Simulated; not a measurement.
Base system: YP in the rock salt structure (space group Fm-3m, No. 225; a = 5.683 Å). Axes: x, y, z lie along the cube axes.

The values are results of plane-wave PAW DFT at the r2SCAN level (unnamed code 500 eV), no spin-orbit coupling, not measurements.

Before the change:

| Quantity | Result |
|---|---|
| Shortest interatomic distance | 2.842 Å |

It is then changed as follows: tensile biaxial strain of 2.08 % in the plane normal to [110], as in epitaxy on a mismatched substrate; the out-of-plane cell vector and the atoms relax.

Predict the new energy relative to the base and shortest interatomic distance.

The energy goes up by 11 meV/atom; the shortest interatomic distance grows by 0.0137 Å to 2.855 Å.

A biaxial case was relaxed in a doubled cell and then solved in the primitive one. Without a gap, meshes like the base's 14×14×14 leave anisotropic stresses uncertain by several tenths of a GPa, and small strain energies with them. No phonon test of stability was made. All final runs are without spin polarisation.
